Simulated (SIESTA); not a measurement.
Worked example: self-consistent single point of Li₂Al (Cm, 6 atoms in the cell) in SIESTA.

Method of the run: GGA PBEsol, numerical atomic orbitals DZP, PseudoDojo PBEsol standard norm-conserving potentials (rewritten from UPF to PSML) (SIESTA 5.4.2).

```
Li2Al
1.0
    2.29917    -4.84774     0.00000
    2.29917     4.84774     0.00000
    0.00000     0.00000     4.44419
Li Al
4 2
Direct
  0.24139   0.75861   0.26125
  0.75861   0.24139   0.75000
  0.58986   0.41014   0.25000
  0.41014   0.58986   0.75000
  0.92502   0.07498   0.25000
  0.07498   0.92502   0.75000
```

Reference input (self-consistent single point, DFT, GGA PBEsol, numerical atomic orbitals DZP, PseudoDojo PBEsol standard norm-conserving potentials (rewritten from UPF to PSML)): XC.functional = GGA; XC.authors = PBEsol; potentials = PseudoDojo PBEsol standard; PAO.BasisSize = DZP; PAO.EnergyShift = 0.01 Ry; MeshCutoff = 350 Ry; kgrid.MonkhorstPack = 7 7 7; OccupationFunction = MP; OccupationMPOrder = 0; ElectronicTemperature = 1160.45 K; PAO.Polarization.NonPerturbative = true; MaxSCFIterations = 150. This run's input differs from it in these lines:

```diff
@@ -33,8 +33,8 @@
 %block kgrid.MonkhorstPack
-    7   0   0  0.0
-    0   7   0  0.0
-    0   0   7  0.0
+   12   0   0  0.0
+    0  12   0  0.0
+    0   0  12  0.0
 %endblock kgrid.MonkhorstPack
 OccupationFunction           MP
-OccupationMPOrder            0
+OccupationMPOrder            1
 ElectronicTemperature        1160.45 K
```

Output, abridged:

```
        iscf     Eharris(eV)        E_KS(eV)     FreeEng(eV)     dDmax    Ef(eV) dHmax(eV)
   scf:    1     -889.041111     -904.683553     -904.683198  1.458307 -6.608930  1.031268
   scf:    2     -904.828525     -904.758830     -904.758572  0.017653 -6.629384  0.813851
   scf:    3     -904.923499     -904.869794     -904.869878  0.055062 -6.713041  0.251678
   scf:    4     -904.876623     -904.873708     -904.873942  0.010693 -6.730255  0.135789
   scf:    5     -904.874754     -904.874474     -904.874731  0.009138 -6.744530  0.109576
   [... 3 lines left out ...]
   scf:    9     -904.874732     -904.874735     -904.874913  0.000094 -6.743377  0.001238
   scf:   10     -904.874730     -904.874733     -904.874913  0.000061 -6.743450  0.000579
   scf:   11     -904.874732     -904.874732     -904.874913  0.000012 -6.743436  0.000236
   scf:   12     -904.874732     -904.874732     -904.874913  0.000003 -6.743433  0.000230
SCF Convergence by DM+H criterion
max |DM_out - DM_in|         :     0.0000031359
max |H_out - H_in|      (eV) :     0.0002300242
SCF cycle converged after 12 iterations

Using DM_out to compute the final energy and forces

siesta: E_KS(eV) =             -904.8747

siesta: E_KS - E_eggbox =      -904.8747

siesta: Atomic forces (eV/Ang):
     1   -0.000000   -0.022115   -0.153653
     2   -0.000000    0.019494    0.011376
     3   -0.000000    0.005294    0.000298
     4   -0.000000   -0.007866    0.049379
     5   -0.000000    0.125755    0.007314
     6    0.000000   -0.120736    0.085272
   Tot   -0.000000   -0.000175   -0.000014
   Max    0.153653
   Res    0.060024    sqrt( Sum f_i^2 / 3N )
   Max    0.153653    constrained

   [... lines left out ...]
siesta: FreeEng =      -904.874913
   [... lines left out ...]
siesta:     0.003305    0.000000    0.000000
siesta:    -0.000000    0.001262   -0.000211
siesta:    -0.000000   -0.000211   -0.002047

siesta: Cell volume =         99.067851 Ang**3

siesta: Pressure (static):
siesta:                Solid            Molecule  Units
siesta:          -0.00000915          0.00002070  Ry/Bohr**3
siesta:          -0.00084033          0.00190092  eV/Ang**3
siesta:          -1.34635523          3.04560752  kBar
```

The run converged in 12 iterations. Against the reference run the free energy goes up by 2.0 meV/atom, the pressure goes from -0.18 to -0.13 GPa, the zz stress (positive for compression) goes from -0.02 to 0.33 GPa and the largest force stays at 0.155 eV/Å.

The starting cell comes from a database of computed structures (which also holds hypothetical and non-ambient phases and stackings), without a prior relaxation at this level. Its lattice was rescaled by up to half a per cent. One atom was moved a little off its site on purpose. Values carry the incompleteness of an atom-centred basis.

Cost on one core of a shared machine: roughly 2 min.
